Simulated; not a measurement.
Bader charge (e) of the atoms of the slab's upper half, from the top down, for a constructed model of the (110) surface of bcc Nb, a cell of two sites (a+b, b-a) layer of Li, one a cell, on the site that continues the host's stacking (bottom of the slab: a bare face, its two planes held).

These are PBE (plane waves to 420 eV, PAW) values and carry that method's errors.

Model: 13-atom slab, 14.3 Å thick at the start, 11x8x1 mesh, Fermi-Dirac 0.1 eV, dipole correction, 4 atoms held, the rest relaxed; start symmetry kept, larger cells not searched; no spin, no spin-orbit, no U. It is one candidate, not shown to be the stable structure of the face.

```
atom  depth (Å)  Bader charge (e)
----  ---------  ----------------
Li13       0.00              0.80
Nb12       2.31             -0.26
Nb11       2.41             -0.67
Nb10       4.64              0.08
Nb9        4.66              0.05
Nb7        6.99              0.00
Nb8        6.99              0.00
```
